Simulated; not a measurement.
**Amorphous Hf₁₈O₄₁Nb₂**

Preparation: random packing, a CHGNet melt and quench, and a DFT relaxation. O atoms were pushed apart under 1.9 Å during the dynamics, to hinder bonds among them. The hot cell started wider than the set density and was brought back towards it in steps. It is the lowest in DFT energy of 2 quenches. It is a model cell: composition and starting density were chosen by hand, and all elements were melted together. No dispersion term was used.

Methods: PBE, scalar-relativistic without spin-orbit coupling; r2SCAN, scalar-relativistic without spin-orbit coupling; HSE06, scalar-relativistic without spin-orbit coupling. Geometry, pressure, stress and energy are those of the PBE run. Its sampling: a 2×2×2 Γ-centred mesh; Fermi-Dirac width 0.02 eV; no spin polarisation. Other functionals are single points at the zone centre (r2SCAN at 500 eV; exact exchange cut at the cell's faces), free to take moments where seeds were set. At PBE the levels at both edges of the gap are localised (band-tail or defect states), and the nearest spread-out levels lie 3.9 eV apart at the zone centre.

```json
{
  "number_of_atoms_in_the_cell": "61",
  "Density (held, not predicted)": "8.49 g/cm³",
  "volume_per_atom": "13.00 Å³",
  "Pressure on a 2×2×2 Γ-centred mesh": "-0.76 GPa",
  "Largest force and stress component on that mesh (the relaxation ran on the zone centre alone)": "0.11 eV/Å and 1.7 GPa",
  "Energy relative to HfO2 (P2_1/c) + Nb2O5 (C2/m) (lowest mix at this level among the phases computed, not always the ambient ones)": "0.175 eV/atom",
  "Gap between localised states on a 2×2×2 Γ-centred mesh (PBE)": "3.28 eV",
  "Gap between localised states at the zone centre (PBE)": "3.30 eV",
  "Gap between localised states at the zone centre (r2SCAN)": "3.68 eV",
  "Gap between localised states at the zone centre (HSE06)": "4.79 eV"
}
```

Neighbours within Hf-Hf 3.34 Å, Hf-O 2.56 Å, Hf-Nb 3.23 Å, O-O 1.58 Å, O-Nb 2.53 Å, Nb-Nb 3.12 Å count as bonded. Two cations that share two anions don't count as bonded, nor two that share one unless they lie closer than Hf-Hf 3.25 Å, Hf-Nb 3.15 Å, Nb-Nb 3.04 Å.

| Property | Value |
|---|---|
| Mean coordination of Hf by anions | 6.17 (3 with 5, 9 with 6, 6 with 7) |
| Mean coordination of O | 3.00 (2 with 2, 37 with 3, 2 with 4) |
| Mean coordination of Nb by anions | 6.00 (1 with 5, 1 with 7) |
| Mean Hf-O bond | 2.136 Å (spread 0.101 Å, 111 counted) |
| Mean O-Nb bond | 2.037 Å (spread 0.145 Å, 12 counted) |

Its density started from a set value of 8.49 g/cm³. The simulated quench (nominally 450 K/ps over its main leg) is rapid and tends to freeze in more defects than a deposited or slowly cooled glass has. Values belong to this one cell and scatter from quench to quench. The volume was held where the preparation left it, at a PBE pressure of -0.8 GPa (tension). Stress components on the final sampling reach 1.7 GPa.
